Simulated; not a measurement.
## CsPbBr3: response to strain

Take CsPbBr3 in the cubic perovskite structure (space group Pm-3m, No. 221) as the base.

```
CELL_PARAMETERS angstrom
      6.00278     0.00000     0.00000
      0.00000     6.00278     0.00000
      0.00000     0.00000     6.00278
ATOMIC_POSITIONS crystal
  Cs 0.00000 0.00000 0.00000
  Pb 0.50000 0.50000 0.50000
  Br 0.50000 0.00000 0.50000
  Br 0.00000 0.50000 0.50000
  Br 0.50000 0.50000 0.00000
```

Strains are applied to the cell and any free atomic positions relax.

The values are results of PBE/PAW, no SOC, not measurements.

Notes on the quantities. electron mass: degenerate bands, along [100]; energy relative to the base: free energy F.

```
case                      band gap                electron mass  pressure  energy relative to the base  volume per atom
------------------------  --------  ---------------------------  --------  ---------------------------  ---------------
base                       1.78 eV  0.091, 0.84, 0.84 mₑ (at R)  0.00 GPa                   0 meV/atom         43.26 Å³
isotropic strain −3.00 %   1.42 eV  0.076, 0.74, 0.74 mₑ (at R)  2.10 GPa                 +23 meV/atom         39.48 Å³
isotropic strain −2.40 %   1.50 eV  0.079, 0.76, 0.76 mₑ (at R)  1.60 GPa                 +14 meV/atom         40.22 Å³
isotropic strain −1.80 %   1.58 eV  0.082, 0.78, 0.78 mₑ (at R)  1.15 GPa                +7.8 meV/atom         40.97 Å³
isotropic strain −1.20 %   1.65 eV  0.085, 0.80, 0.80 mₑ (at R)  0.73 GPa                +3.4 meV/atom         41.72 Å³
isotropic strain −0.60 %   1.72 eV  0.088, 0.82, 0.82 mₑ (at R)  0.35 GPa                +0.8 meV/atom         42.49 Å³
```

Spin-orbit coupling, missing from the scalar runs, can matter with Pb. Masses are band curvatures over ±0.01 Å⁻¹ around the edge. No phonon test of stability was made. Many cubic perovskites are stable only at high temperature; tilts and polar distortions were not tested. This is not the structure that CsPbBr3 has at room temperature and ambient pressure.
